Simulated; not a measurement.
Consider the energy of configuration A over configuration B. The value is E(A) − E(B).

Cell A: a periodic stack of composition AlNi16Si95, 3.03 g/cm³, strained in plane, with a, b and their angle held at those of Si (diamond, Fd-3m); spin state with PBE: no moments, k-point mesh 6×6×1.
```xyz
112
Lattice="7.7357 0.0000 0.0002 -3.8679 6.6993 -0.0002 1.9350 -1.1172 38.4424" Properties=species:S:1:pos:R:3 pbc="T T T"
Si     3.8691    -0.0007    37.7207
Ni    -0.0005     0.0000     0.1031
Si    -0.0005     2.2334     0.6991
Si     3.8678     0.0000     2.3716
Ni    -0.0001     2.2331     3.1329
Si     1.9354     1.1157     3.8765
Si     0.0003     2.2329     5.4884
Ni     1.9354     1.1157     6.2296
Si     3.8682    -0.0002     6.9985
Si     1.9430     1.1113     8.6620
Ni     3.8685    -0.0004     9.2694
Si     0.0006     2.2328    10.0052
Al     0.0013     2.2323    12.4600
Si     1.9688     1.0964    13.2641
Si     1.9492     1.1077    15.6286
Si     3.8689    -0.0006    16.4558
Si     3.8687    -0.0005    18.8134
Si     0.0009     2.2326    19.5721
Si     0.0008     2.2326    21.9428
Si     1.9342     1.1164    22.7350
Si     1.9343     1.1164    25.1048
Si     3.8685    -0.0004    25.8935
Si     3.8685    -0.0003    28.2632
Si     0.0003     2.2330    29.0541
Si     0.0001     2.2331    31.4234
Si     1.9344     1.1163    32.2092
Si     1.9341     1.1164    34.5813
Si     3.8668     0.0006    35.3627
Si     1.9346     3.3501    37.7204
Ni    -1.9346     3.3501     0.1028
Si    -1.9332     5.5837     0.6981
Si     1.9338     3.3496     2.3735
Ni    -1.9339     5.5828     3.1316
Si    -0.0001     4.4680     3.8765
Si    -1.9325     5.5832     5.4840
Ni     0.0003     4.4674     6.2296
Si     1.9385     3.3519     6.9874
Si     0.0007     4.4756     8.6619
Ni     1.9411     3.3531     9.2569
Si    -1.9330     5.5826    10.1108
Si    -1.9236     5.5873    12.4832
Si     0.0012     4.5043    13.2640
Si     0.0010     4.4821    15.6285
Si     1.9327     3.3478    16.4080
Si     1.9350     3.3492    18.7810
Si    -1.9374     5.5798    19.5811
Si    -1.9360     5.5807    21.9495
Si     0.0008     4.4653    22.7347
Si     0.0007     4.4655    25.1044
Si     1.9337     3.3489    25.8960
Si     1.9338     3.3492    28.2651
Si    -1.9333     5.5824    29.0520
Si    -1.9335     5.5824    31.4219
Si    -0.0001     4.4660    32.2114
Si     0.0001     4.4663    34.5847
Si     1.9341     3.3483    35.3622
Si     7.7357    -0.0008    37.7206
Ni     3.8674     0.0003     0.1037
Si     3.8674     2.2320     0.6983
Si     7.7357     0.0001     2.3737
Ni     3.8678     2.2331     3.1318
Si     5.8002     1.1157     3.8767
Si     3.8682     2.2316     5.4842
Ni     5.8010     1.1157     6.2298
Si     7.7360    -0.0051     6.9876
Si     5.7941     1.1113     8.6621
Ni     7.7364    -0.0079     9.2572
Si     3.8685     2.2324    10.1110
Si     3.8691     2.2219    12.4834
Si     5.7694     1.0965    13.2642
Si     5.7886     1.1078    15.6287
Si     7.7367     0.0020    16.4082
Si     7.7366    -0.0007    18.7812
Si     3.8687     2.2376    19.5813
Si     3.8686     2.2360    21.9497
Si     5.8030     1.1164    22.7349
Si     5.8027     1.1163    25.1046
Si     7.7362     0.0006    25.8962
Si     7.7361     0.0003    28.2653
Si     3.8685     2.2328    29.0522
Si     3.8685     2.2329    31.4222
Si     5.8019     1.1168    32.2116
Si     5.8018     1.1164    34.5849
Si     7.7369     0.0005    35.3624
Si     5.8023     3.3494    37.7252
Ni     1.9337     3.3501     0.1031
Si     1.9322     5.5838     0.6983
Si     5.8019     3.3496     2.3735
Ni     1.9338     5.5828     3.1318
Si     3.8678     4.4663     3.8703
Si     1.9331     5.5832     5.4841
Ni     3.8682     4.4660     6.2193
Si     5.7978     3.3520     6.9875
Si     3.8685     4.4659     8.6660
Ni     5.7959     3.3531     9.2570
Si     1.9343     5.5826    10.1109
Si     1.9260     5.5873    12.4834
Si     3.8691     4.4655    13.2479
Si     3.8689     4.4656    15.6235
Si     5.8050     3.3478    16.4081
Si     5.8025     3.3492    18.7812
Si     1.9391     5.5798    19.5811
Si     1.9375     5.5807    21.9495
Si     3.8685     4.4658    22.7444
Si     3.8684     4.4659    25.1112
Si     5.8032     3.3489    25.8956
Si     5.8028     3.3491    28.2645
Si     1.9342     5.5826    29.0532
Si     1.9342     5.5827    31.4235
Si     3.8686     4.4658    32.2107
Si     3.8680     4.4661    34.5843
Si     5.8018     3.3497    35.3645
```

Cell B: a periodic stack of composition AlNi16Si95, 3.03 g/cm³, strained in plane, with a, b and their angle held at those of Si (diamond, Fd-3m); spin state with PBE: no moments, k-point mesh 6×6×1.
```xyz
112
Lattice="7.7357 0.0000 0.0002 -3.8679 6.6993 -0.0002 1.9351 -1.1172 38.4874" Properties=species:S:1:pos:R:3 pbc="T T T"
Si     3.8679     0.0000    37.7742
Ni    -0.0005     0.0007     0.1202
Si    -0.0006     2.2335     0.7136
Si     3.8678     0.0000     2.3870
Ni    -0.0001     2.2332     3.1507
Si     1.9339     1.1166     3.8892
Si     0.0004     2.2329     5.5020
Ni     1.9345     1.1162     6.2404
Si     3.8679     0.0000     7.0031
Si     1.9348     1.1161     8.6779
Ni     3.8681    -0.0002     9.2714
Si     0.0016     2.2322    10.1054
Si     0.0027     2.2316    12.4681
Si     1.9354     1.1157    13.2520
Si     1.9352     1.1159    15.6289
Si     3.8706    -0.0016    16.4161
Si     3.8689    -0.0006    18.7908
Si    -0.0168     2.2428    19.5664
Si    -0.0328     2.2520    21.9230
Al     1.9348     1.1161    22.7874
Si     1.9345     1.1162    25.2159
Si     3.8733    -0.0031    25.9534
Si     3.8832    -0.0089    28.3208
Si     0.0001     2.2331    29.0929
Si    -0.0013     2.2339    31.4671
Si     1.9342     1.1164    32.2529
Si     1.9339     1.1166    34.6294
Si     3.8670     0.0005    35.4118
Si     1.9346     3.3485    37.7739
Ni    -1.9341     3.3497     0.1199
Si    -1.9338     5.5833     0.7126
Si     1.9337     3.3496     2.3886
Ni    -1.9339     5.5828     3.1495
Si    -0.0003     4.4662     3.8899
Si    -1.9334     5.5824     5.5013
Ni     0.0002     4.4659     6.2418
Si     1.9343     3.3490     7.0028
Si     0.0000     4.4654     8.6790
Ni     1.9347     3.3486     9.2712
Si    -1.9332     5.5834    10.1054
Si    -1.9325     5.5833    12.4680
Si     0.0047     4.4673    13.2392
Si     0.0066     4.4686    15.6122
Si     1.9351     3.3508    16.4160
Si     1.9349     3.3491    18.7907
Si    -1.9329     5.5615    19.5662
Si    -1.9331     5.5435    21.9228
Si    -0.0087     4.4603    22.7482
Si     0.0026     4.4670    25.1310
Si     1.9345     3.3550    25.9533
Si     1.9344     3.3666    28.3207
Si    -1.9335     5.5821    29.0927
Si    -1.9337     5.5808    31.4669
Si    -0.0036     4.4639    32.2656
Si    -0.0025     4.4648    34.6389
Si     1.9339     3.3488    35.4116
Si     7.7371     0.0000    37.7741
Ni     3.8674     0.0003     0.1177
Si     3.8675     2.2328     0.7129
Si     7.7357     0.0003     2.3888
Ni     3.8679     2.2331     3.1497
Si     5.8017     1.1168     3.8901
Si     3.8685     2.2328     5.5016
Ni     5.8022     1.1166     6.2421
Si     7.7365     0.0000     7.0031
Si     5.8025     1.1170     8.6792
Ni     7.7370    -0.0001     9.2715
Si     3.8677     2.2322    10.1057
Si     3.8682     2.2316    12.4682
Si     5.8032     1.1119    13.2394
Si     5.8030     1.1096    15.6124
Si     7.7353    -0.0016    16.4162
Si     7.7367    -0.0006    18.7910
Si     3.8868     2.2429    19.5664
Si     3.9023     2.2521    21.9230
Si     5.8026     1.1271    22.7485
Si     5.8024     1.1139    25.1313
Si     7.7315    -0.0032    25.9536
Si     7.7213    -0.0089    28.3209
Si     3.8687     2.2331    29.0929
Si     3.8697     2.2339    31.4672
Si     5.8020     1.1208    32.2659
Si     5.8018     1.1194    34.6391
Si     7.7365     0.0004    35.4118
Si     5.8025     3.3492    37.7803
Ni     1.9331     3.3498     0.1202
Si     1.9328     5.5834     0.7130
Si     5.8021     3.3495     2.3884
Ni     1.9337     5.5829     3.1501
Si     3.8679     4.4662     3.8897
Si     1.9342     5.5826     5.5020
Ni     3.8684     4.4659     6.2417
Si     5.8021     3.3495     7.0052
Si     3.8695     4.4653     8.6789
Ni     5.8025     3.3492     9.2748
Si     1.9346     5.5824    10.0970
Si     1.9355     5.5819    12.4558
Si     3.8661     4.4673    13.2394
Si     3.8637     4.4686    15.6124
Si     5.8030     3.3490    16.3721
Si     5.8029     3.3491    18.7271
Si     1.9349     5.5822    19.5881
Si     1.9347     5.5823    21.9629
Si     3.8782     4.4603    22.7483
Si     3.8665     4.4670    25.1312
Si     5.8024     3.3493    25.9208
Si     5.8023     3.3494    28.2967
Si     1.9344     5.5825    29.1398
Si     1.9342     5.5826    31.4998
Si     3.8718     4.4639    32.2656
Si     3.8703     4.4648    34.6388
Si     5.8017     3.3498    35.4210
```

All numbers come from an electronic-structure code, plane waves with PAW, the program's default PAW set, cutoff 420 eV, 500 eV for r2SCAN. The structures are at rest with PBE, within the held lattices; other levels are single points on them. Neutral cells; Fermi-Dirac smearing of at most 0.10 eV in the solids, energies taken to zero width. The lattices are those relaxed with PBE or held as stated, so at other levels the solids can be strained, which adds to the spread. Larger cells are relaxed from a start prepared with the learned potential CHGNet, on a coarser mesh till forces fall under 0.03 eV/Å, which some starts already meet. A dispersion term (D3(BJ), or D4 for r2SCAN) was computed beside these levels and is taken off wherever the name lacks it. The PAW files were made for PBE and serve at the other functionals too. Space groups of crystals are read within 0.01 Å. Static lattices, no vibrational contributions. Cells are local rest points, mostly with their start's symmetry. No correction for cell size. Cell A has symmetry Cm within 0.02 Å and got no random move, so less symmetric positions, which may lie lower, weren't tried. Cell B has symmetry Cm within 0.02 Å and got no random move, so less symmetric positions, which may lie lower, weren't tried.

**Question.** Estimate the value that r2SCAN returns for this input.

**Answer.** -0.24 eV for A less B, so A lies lower.

**Question.** What do the other levels give, and how wide is the spread?

**Answer.** 
```
Level  value (eV)  less r2SCAN
-----  ----------  -----------
PBE         -0.20         0.04
```

The levels shown span only 0.04 eV, too little to tell them apart.
